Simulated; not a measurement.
A structure of (SrO)6/(BaO)6 rock salt (001) superlattice on BaO -3.0% off equilibrium:

```yaml
crystal:
  lattice:
    - [3.82297, 0.00000, 0.00000]
    - [0.00000, 3.82297, 0.00000]
    - [0.00000, 0.00000, 32.06711]
  atoms:
    - { symbol: Sr, position: [0.00000, 0.00000, 0.00000] }
    - { symbol: O, position: [0.50000, 0.50000, 0.00000] }
    - { symbol: Sr, position: [0.50000, 0.50000, 0.07793] }
    - { symbol: O, position: [0.00000, 0.00000, 0.07793] }
    - { symbol: Sr, position: [0.00000, 0.00000, 0.15587] }
    - { symbol: O, position: [0.50000, 0.50000, 0.15587] }
    - { symbol: Sr, position: [0.50000, 0.50000, 0.23380] }
    - { symbol: O, position: [0.00000, 0.00000, 0.23380] }
    - { symbol: Sr, position: [0.00000, 0.00000, 0.31174] }
    - { symbol: O, position: [0.50000, 0.50000, 0.31174] }
    - { symbol: Sr, position: [0.50000, 0.50000, 0.38967] }
    - { symbol: O, position: [0.00000, 0.00000, 0.38967] }
    - { symbol: Ba, position: [0.00000, 0.00000, 0.47301] }
    - { symbol: O, position: [0.50000, 0.50000, 0.47301] }
    - { symbol: Ba, position: [0.50000, 0.50000, 0.56174] }
    - { symbol: O, position: [0.00000, 0.00000, 0.56174] }
    - { symbol: Ba, position: [0.00000, 0.00000, 0.65047] }
    - { symbol: O, position: [0.50000, 0.50000, 0.65047] }
    - { symbol: Ba, position: [0.50000, 0.50000, 0.73920] }
    - { symbol: O, position: [0.00000, 0.00000, 0.73920] }
    - { symbol: Ba, position: [0.00000, 0.00000, 0.82793] }
    - { symbol: O, position: [0.50000, 0.50000, 0.82793] }
    - { symbol: Ba, position: [0.50000, 0.50000, 0.91667] }
    - { symbol: O, position: [0.00000, 0.00000, 0.91667] }
```

These are PBE (plane waves to 420 eV, PAW) values and carry that method's errors. No spin–orbit coupling. Its k-point mesh 6×6×1, Fermi–Dirac width 0.01 eV.

What forces act on the atoms (eV/Å, in the order given), and what is the pressure?


```
atom     Fx     Fy      Fz
----  -----  -----  ------
Sr1   0.000  0.000  -0.294
O2    0.000  0.000   0.186
Sr3   0.000  0.000  -0.025
O4    0.000  0.000  -0.074
Sr5   0.000  0.000   0.001
O6    0.000  0.000   0.012
Sr7   0.000  0.000  -0.001
O8    0.000  0.000  -0.012
Sr9   0.000  0.000   0.025
O10   0.000  0.000   0.074
Sr11  0.000  0.000   0.294
O12   0.000  0.000  -0.186
Ba13  0.000  0.000   0.286
O14   0.000  0.000  -0.284
Ba15  0.000  0.000   0.012
O16   0.000  0.000   0.057
Ba17  0.000  0.000   0.000
O18   0.000  0.000  -0.010
Ba19  0.000  0.000   0.000
O20   0.000  0.000   0.010
Ba21  0.000  0.000  -0.012
O22   0.000  0.000  -0.057
Ba23  0.000  0.000  -0.286
O24   0.000  0.000   0.284
```

Pressure: 0.82 GPa.
